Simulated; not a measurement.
## Li(Nb,Ta)O3: Li2NbTaO6

A 20-atom cell of Li(Nb,Ta)O3 started in the LiNbO3 type structure, site fractions Nb 0.500, Ta 0.500, short-range order -0.33 in the first shell of the mixed sites (0 is random, a negative value favours unlike neighbours), space group Pc at the end.

The mixing enthalpy is taken against the end members in the LiNbO3 type type (which need not be the stable form of LiNbO3 and LiTaO3), relaxed in the same cell and mesh.

Methods: PBE (plane waves to 420 eV, PAW); PBE with spin-orbit coupling (plane waves to 420 eV, PAW); HSE06 (plane waves to 420 eV, PAW). Geometries and values that name no level are of the first. Values not marked SOC have no spin–orbit coupling; the runs are not spin-polarised; PBE gaps are too small against experiment. Its k-point mesh 4×4×3, Fermi–Dirac width 0.01 eV. HSE06 ran on meshes of its own (3×3×2); its edges and gaps are taken over the mesh and over extra points off it, mostly where PBE has its edges.

The volume per atom comes out as 10.86 Å³ and the Li–O bonds is 2.178 Å on average, from 2.070 to 2.281 (24). The Li–Ta bonds is 3.214 Å on average, from 3.023 to 3.430 (14), the Li–Nb bonds comes out as 3.213 Å on average, from 3.049 to 3.423 (14) and the Nb–O bonds comes out as 2.015 Å on average, from 1.878 to 2.157 (12). The mixing enthalpy per site of the mixed sublattice is 6 meV, the departure of the mean lattice parameter from Vegard's line comes out as under 0.15 %, inside the noise of the relaxations and the PBE gap over the mesh and listed points off it comes out as 3.59 eV. The HSE06 gap (3×3×2 mesh) is 5.03 eV and the PBE+SOC gap over the mesh and listed points off it is 3.56 eV.

```yaml
crystal:
  lattice:
    - [2.59516, -4.49495, 0.00000]
    - [2.59525, 1.49837, 4.65672]
    - [-5.19004, -2.99647, 4.65637]
  atoms:
    - { symbol: Li, position: [0.00040, 0.43840, 0.72016] }
    - { symbol: Li, position: [0.49911, 0.94132, 0.21958] }
    - { symbol: Li, position: [0.99960, 0.43840, 0.22016] }
    - { symbol: Li, position: [0.50089, 0.94132, 0.71958] }
    - { symbol: Nb, position: [0.00146, 0.00471, 0.99906] }
    - { symbol: Ta, position: [0.49838, 0.50550, 0.50625] }
    - { symbol: Nb, position: [0.99854, 0.00471, 0.49906] }
    - { symbol: Ta, position: [0.50162, 0.50550, 0.00625] }
    - { symbol: O, position: [0.69599, 0.22650, 0.58437] }
    - { symbol: O, position: [0.19591, 0.72701, 0.08318] }
    - { symbol: O, position: [0.18085, 0.34913, 0.46158] }
    - { symbol: O, position: [0.68252, 0.84890, 0.96079] }
    - { symbol: O, position: [0.12474, 0.04463, 0.76571] }
    - { symbol: O, position: [0.62071, 0.54549, 0.26512] }
    - { symbol: O, position: [0.80409, 0.72701, 0.58318] }
    - { symbol: O, position: [0.30401, 0.22650, 0.08437] }
    - { symbol: O, position: [0.31748, 0.84890, 0.46079] }
    - { symbol: O, position: [0.81915, 0.34913, 0.96158] }
    - { symbol: O, position: [0.87526, 0.04463, 0.26571] }
    - { symbol: O, position: [0.37929, 0.54549, 0.76512] }
```
